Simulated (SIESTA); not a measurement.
# Several settings converged on V (Im-3m, 1 atom in the cell)

```
V
1.0
   -1.50743     1.50743     1.50743
    1.50743    -1.50743     1.50743
    1.50743     1.50743    -1.50743
V
1
Cartesian
  0.00000   0.00000   0.00000
```

Base method: GGA PBE, numerical atomic orbitals DZP, PseudoDojo PBE standard norm-conserving potentials (rewritten from UPF to PSML) in SIESTA.

Base settings: XC.functional = GGA; XC.authors = PBE; potentials = PseudoDojo PBE standard; PAO.BasisSize = DZP; PAO.EnergyShift = 0.01 Ry; MeshCutoff = 350 Ry; kgrid.MonkhorstPack = 5 5 5; OccupationFunction = MP; OccupationMPOrder = 0; ElectronicTemperature = 1160.45 K.

**The cutoff of the real-space grid**

The second cell is the first with its lattice scaled by 0.98.

The mesh stays at the base's, so the ladder's end is converged at best in this setting alone.

Only quantities that move along the ladder and can be compared are tabulated.

| MeshCutoff | free energy less the last step's (meV/atom) | energy of the compressed cell less the first (meV/atom) | pressure (GPa) |
|---|---|---|---|
| 140 Ry (156 Ry used) | -14.07 | 5.26 | -4.96 |
| 193 Ry (197 Ry used) | -4.09 | 3.34 | -5.66 |
| 210 Ry (243 Ry used) | -0.13 | 3.65 | -5.30 |
| 350 Ry (350 Ry used) | 2.47 | 2.88 | -5.29 |
| 473 Ry (547 Ry used) | 0.73 | 3.08 | -5.30 |
| 612 Ry (623 Ry used) | 0.42 | 3.17 | -5.33 |
| 840 Ry (973 Ry used) | 0.00 | 3.12 | -5.40 |

Coarsest MeshCutoff that holds the energy of the compressed cell less the first within 0.2 meV/atom of the last step, with all finer ones: 473 Ry (547 Ry used); the step before is off by 0.24 meV/atom.

State of the pressure at the end of the ladder: still drifting one way, by 0.10 GPa over the last two steps, so the last step is no safe reference.

Coarsest MeshCutoff that holds the free energy within 2 meV/atom of the last step, with all finer ones: 473 Ry (547 Ry used); the step before is off by 2.5 meV/atom.

The energy difference between the two cells stays within 1 meV/atom of the last step's from 193 Ry on, the total only from 473 Ry on: much of the error is common to both cells and cancels.

**The cutoff with the stringent set's file**

Level: DFT, GGA PBE, numerical atomic orbitals DZP, PseudoDojo PBE stringent norm-conserving potentials (rewritten from UPF to PSML).

In this ladder: pseudopotentials = PseudoDojo PBE stringent. On the grids shared with the first ladder, the pressures and the energy differences between the two cells are the same to every digit shown. For V the two sets evidently hold the same potential, so this ladder is no independent test of another one.

The second cell is the first with its lattice scaled by 0.98.

The mesh stays at the base's, so the ladder's end is converged at best in this setting alone.

Only quantities that move along the ladder and can be compared are tabulated.

```csv
MeshCutoff,free energy less the last step's (meV/atom),energy of the compressed cell less the first (meV/atom),pressure (GPa)
193 Ry (197 Ry used),-4.24,3.34,-5.66
350 Ry (350 Ry used),2.32,2.88,-5.29
525 Ry (547 Ry used),0.57,3.08,-5.30
700 Ry (788 Ry used),0.00,3.12,-5.37
```

Coarsest MeshCutoff that holds the free energy within 2 meV/atom of the last step, with all finer ones: 525 Ry (547 Ry used); the step before is off by 2.3 meV/atom.

Coarsest MeshCutoff that holds the energy of the compressed cell less the first within 0.2 meV/atom of the last step, with all finer ones: 525 Ry (547 Ry used); the step before is off by 0.24 meV/atom.

Coarsest MeshCutoff that holds the pressure within 0.2 GPa of the last step, with all finer ones: 350 Ry (350 Ry used); the step before is off by 0.29 GPa.

The energy difference between the two cells stays within 1 meV/atom of the last step's from 193 Ry on, the total only from 525 Ry on: much of the error is common to both cells and cancels.

On the base run: the starting cell has typed, rounded lattice constants, without a prior relaxation at this level. Its lattice was rescaled by up to half a per cent. Spin polarisation is off. Values carry the incompleteness of an atom-centred basis. In the base run, with a pressure of about -5 GPa the cell is away from its equilibrium volume at this level. Without a gap this mesh is coarse (it stands for a supercell whose shortest vector is 13 Å).

Left out of this page: 10 runs of the series outside the window shown, repeating another row's setting, or not comparable.
